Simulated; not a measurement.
WSe2 on MoSe2 (MoSe2 trigonal-prismatic (1H); WSe2 trigonal-prismatic (1H); facing Se atop Se, which symmetry holds and which is mostly a maximum against sliding; layers strained to one cell), space group P3m1.

The geometry comes from a PBE+D3(BJ) relaxation.

```
CELL_PARAMETERS angstrom
      3.28228     0.00000     0.00000
     -1.64114     2.84254     0.00000
      0.00000     0.00000    27.80000
ATOMIC_POSITIONS crystal
  Se 0.66667 0.33333 0.31409
  Mo 0.33333 0.66667 0.37432
  Se 0.66667 0.33333 0.43453
  Se 0.66667 0.33333 0.56472
  W  0.00000 0.00000 0.62532
  Se 0.66667 0.33333 0.68595
```

Calculation: PBE+D3(BJ) with spin-orbit coupling (plane waves to 420 eV, PAW). The runs are not spin-polarised. Its k-point mesh 12×12×1, Fermi–Dirac width 0.01 eV. A dipole correction is on.

### Question
List the levels next to the gap at Γ, with energies measured from the top of the valence band (the table ends after a fixed count of bands, which can cut a degenerate set).

### Answer
| band | E − E_v (eV) |
|---|---|
| v8 | -1.453 |
| v7 | -1.453 |
| v6 | -1.217 |
| v5 | -1.217 |
| v4 | -0.851 |
| v3 | -0.851 |
| v2 | -0.344 |
| v1 | -0.344 |
| c1 | 2.339 |
| c2 | 2.339 |
| c3 | 2.567 |
| c4 | 2.567 |
| c5 | 2.607 |
| c6 | 2.607 |
| c7 | 2.623 |
| c8 | 2.623 |
